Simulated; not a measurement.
Electronic density of states of amorphous Nb40O100, density 4.30 g/cm³, on a 2×2×2 Γ-centred mesh with a Gaussian width of 0.1 eV; energies count from the Fermi level, whose place inside the gap is arbitrary. Cell and mesh are small, so fine structure isn't converged. Computed with PBE, scalar-relativistic without spin-orbit coupling (plane waves to 420 eV, PAW). Sampling: a 2×2×2 Γ-centred mesh; Fermi-Dirac width 0.02 eV; no spin polarisation. At PBE the levels at the filled edge of the gap are localised (band-tail or defect states).

It comes from a melt-quench run on a machine-learned potential (CHGNet), relaxed afterwards by DFT. O atoms were pushed apart under 1.9 Å during the dynamics, to hinder bonds among them. The hot cell started wider than the set density and was brought back towards it in steps. It is the lowest in DFT energy of 4 quenches. It is a model cell: composition and starting density were chosen by hand, and all elements were melted together. No dispersion term was used. Its density started from a set value of 4.30 and ended at 4.30 g/cm³. The quench (nominally 98 K/ps over its main leg) was far faster than any real one, so the model tends to hold more defects than a real film. A cell of this size samples the disorder only roughly. The volume was held where the preparation left it and the shape relaxed, at a PBE pressure of 0.7 GPa. Stress components on the final sampling reach 0.7 GPa.

(E - EF (eV), states/(eV atom)): (-12.00, 0.00); (-11.90, 0.00); (-11.80, 0.00); (-11.70, 0.00); (-11.60, 0.00); (-11.50, 0.00); (-11.40, 0.00); (-11.30, 0.00); (-11.20, 0.00); (-11.10, 0.00); (-11.00, 0.00); (-10.90, 0.00); (-10.80, 0.00); (-10.70, 0.00); (-10.60, 0.00); (-10.50, 0.00); (-10.40, 0.00); (-10.30, 0.00); (-10.20, 0.00); (-10.10, 0.00); (-10.00, 0.00); (-9.90, 0.00); (-9.80, 0.00); (-9.70, 0.00); (-9.60, 0.00); (-9.50, 0.00); (-9.40, 0.00); (-9.30, 0.00); (-9.20, 0.00); (-9.10, 0.00); (-9.00, 0.00); (-8.90, 0.00); (-8.80, 0.00); (-8.70, 0.00); (-8.60, 0.00); (-8.50, 0.00); (-8.40, 0.00); (-8.30, 0.00); (-8.20, 0.00); (-8.10, 0.00); (-8.00, 0.00); (-7.90, 0.00); (-7.80, 0.00); (-7.70, 0.00); (-7.60, 0.00); (-7.50, 0.00); (-7.40, 0.00); (-7.30, 0.00); (-7.20, 0.00); (-7.10, 0.00); (-7.00, 0.00); (-6.90, 0.00); (-6.80, 0.00); (-6.70, 0.05); (-6.60, 0.15); (-6.50, 0.23); (-6.40, 0.41); (-6.30, 0.55); (-6.20, 0.70); (-6.10, 0.78); (-6.00, 0.87); (-5.90, 0.91); (-5.80, 0.92); (-5.70, 0.91); (-5.60, 0.85); (-5.50, 0.84); (-5.40, 0.83); (-5.30, 0.81); (-5.20, 0.82); (-5.10, 0.84); (-5.00, 0.81); (-4.90, 0.79); (-4.80, 0.78); (-4.70, 0.78); (-4.60, 0.77); (-4.50, 0.76); (-4.40, 0.75); (-4.30, 0.74); (-4.20, 0.76); (-4.10, 0.80); (-4.00, 0.79); (-3.90, 0.78); (-3.80, 0.78); (-3.70, 0.77); (-3.60, 0.79); (-3.50, 0.85); (-3.40, 0.88); (-3.30, 0.86); (-3.20, 0.88); (-3.10, 0.92); (-3.00, 0.94); (-2.90, 0.96); (-2.80, 0.97); (-2.70, 0.97); (-2.60, 0.99); (-2.50, 1.05); (-2.40, 1.06); (-2.30, 1.06); (-2.20, 1.06); (-2.10, 1.02); (-2.00, 0.97); (-1.90, 0.90); (-1.80, 0.87); (-1.70, 0.85); (-1.60, 0.71); (-1.50, 0.49); (-1.40, 0.29); (-1.30, 0.13); (-1.20, 0.02); (-1.10, 0.00); (-1.00, 0.00); (-0.90, 0.00); (-0.80, 0.00); (-0.70, 0.00); (-0.60, 0.00); (-0.50, 0.00); (-0.40, 0.00); (-0.30, 0.00); (-0.20, 0.00); (-0.10, 0.00); (0.00, 0.00); (0.10, 0.00); (0.20, 0.00); (0.30, 0.00); (0.40, 0.00); (0.50, 0.00); (0.60, 0.00); (0.70, 0.00); (0.80, 0.00); (0.90, 0.00); (1.00, 0.00); (1.10, 0.00); (1.20, 0.02); (1.30, 0.10); (1.40, 0.22); (1.50, 0.34); (1.60, 0.41); (1.70, 0.46); (1.80, 0.48); (1.90, 0.47); (2.00, 0.51); (2.10, 0.53); (2.20, 0.50); (2.30, 0.50); (2.40, 0.53); (2.50, 0.53); (2.60, 0.55); (2.70, 0.61); (2.80, 0.68); (2.90, 0.69); (3.00, 0.67); (3.10, 0.65); (3.20, 0.65)

The level gap on this mesh is 2.62 eV; the broadening fills part of it in the curve.
